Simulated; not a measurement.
The parent structure is CaO in the rock salt structure (space group Fm-3m, No. 225; a = 4.8307 Å). Axes: x, y, z lie along the cube axes.

(Cell as relaxed with PBE.)

Levels (PAW): PBE (420 eV, scalar-relativistic without spin-orbit coupling); r2SCAN (500 eV, no spin-orbit coupling).

Each level relaxes its own structure.

```csv
base,PBE,r2SCAN
volume per atom,14.09 Å³,13.78 Å³
lattice parameter a,4.831 Å,4.795 Å
band gap,3.66 eV,4.20 eV
```

It is then changed as follows: the symmetric strain tensor [0.0045 0.0054 0.0009; 0.0054 -0.0196 0.0011; 0.0009 0.0011 -0.0076]; the atoms relax in the strained cell.

| quantity | PBE | r2SCAN |
|---|---|---|
| energy relative to the base (free energy F) | +5.0 meV/atom | +5.6 meV/atom |
| hole mass | 2.2 mₑ along x, 0.37 mₑ along y, 2.8 mₑ along z (at Γ) | 2.3 mₑ along x, 0.38 mₑ along y, 2.8 mₑ along z (at Γ) |
| band gap | 3.58 eV | 4.11 eV |
| electron mass | 1.4 mₑ along k, 0.44 mₑ across (at X) | 1.4 mₑ along k, 0.43 mₑ across (at X) |

PBE's energy relative to the base lies 0.5 meV/atom below r2SCAN's; PBE's band gap lies 0.53 eV below r2SCAN's. Neither level is exact; r2SCAN is the comparison here, not a measurement.

Effective masses come from finite differences of ±0.01 Å⁻¹. Along k means along the line from Γ to the band edge. Stability against distortions was not tested.
